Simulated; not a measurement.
```
CELL_PARAMETERS angstrom
      4.37038     0.00000     0.00000
     -2.18519     3.78486     0.00000
      0.00000     0.00000    53.66392
ATOMIC_POSITIONS crystal
  In 0.00000 0.00000 0.00000
  As 0.00000 0.00000 0.05010
  In 0.66667 0.33333 0.06675
  As 0.66667 0.33333 0.11664
  In 0.33333 0.66667 0.13331
  As 0.33333 0.66667 0.18320
  In 0.00000 0.00000 0.19997
  As 0.00000 0.00000 0.25006
  In 0.33333 0.66667 0.26671
  As 0.33333 0.66667 0.31658
  In 0.66667 0.33333 0.33334
  As 0.66667 0.33333 0.38343
  In 0.33333 0.66667 0.40009
  As 0.33333 0.66667 0.44998
  In 0.00000 0.00000 0.46664
  As 0.00000 0.00000 0.51653
  In 0.66667 0.33333 0.53330
  As 0.66667 0.33333 0.58340
  In 0.00000 0.00000 0.60005
  As 0.00000 0.00000 0.64991
  In 0.33333 0.66667 0.66667
  As 0.33333 0.66667 0.71677
  In 0.00000 0.00000 0.73342
  As 0.00000 0.00000 0.78331
  In 0.66667 0.33333 0.79998
  As 0.66667 0.33333 0.84987
  In 0.33333 0.66667 0.86663
  As 0.33333 0.66667 0.91673
  In 0.66667 0.33333 0.93338
  As 0.66667 0.33333 0.98324
```

Computed with PBE (plane waves to 420 eV, PAW). Spin–orbit coupling is left out; PBE gaps are too small against experiment. Its k-point mesh 12×12×1, Fermi–Dirac width 0.01 eV.

Task: Which polytype is this, and how does it compare with the cubic form?

Result: InAs 15R (hcchc), stacking ACBABCBACABACBC, hexagonality 40 %, space group R3m (a stacking that need not occur in nature); +3.5 meV/atom against 3C, layer spacing over a = 0.8186 (ideal 0.8165).
